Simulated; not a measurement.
Mg2Si: biaxial strain −1.08 %, plane normal [111], relaxed out of plane

Start from Mg$_{2}$Si (space group Fm-3m, No. 225; a = 6.3397 Å). Axes: x, y, z lie along the cube axes.

It is then changed as follows: compressive biaxial strain of 1.08 % in the plane normal to [111], as in epitaxy on a mismatched substrate; the out-of-plane cell vector and the atoms relax.

The values are results of r2SCAN (PAW; 500 eV plane waves; no spin-orbit coupling), earlier PAW set, not measurements. Settings: 9×9×9 k-points, 0.05 eV Fermi–Dirac smearing.

- Space group = R-3m (No. 166) (base Fm-3m (No. 225))
- Shortest interatomic distance = 2.722 Å (base 2.745 Å)
- Energy relative to the base (free energy F) = +2.2 meV/atom
- Pressure (mean of the normal stresses, compression positive) = 1.06 GPa (base 0.00 GPa)
- Band gap = 0.39 eV (base 0.45 eV)
- Gap character = indirect, Γ → F
- Smallest direct gap = 2.43 eV (base 2.49 eV)
- Valence-band top at Γ (three highest levels, from the VBM) = 0.00, 0.00, -0.09 eV (base 0.00, 0.00, 0.00 eV)
- Valley order (the lowest conduction-band minima on the path, energy above the VBM, named in the base's zone) = X along [010] 0.39 eV; L along [1-1-1] 1.76 eV (base X along ⟨100⟩ 0.45 eV; L along ⟨111⟩ 1.76 eV)
- Out-of-plane strain = +0.44 %
- Ratio −ε⊥/ε∥ = 0.41

Cost of the whole job for the changed cell (relaxation, final SCF and bands): around 40 core-seconds (rough).

Whether these cells are dynamically stable was not tested. Labels are those of the standard path for the cell's own space group.
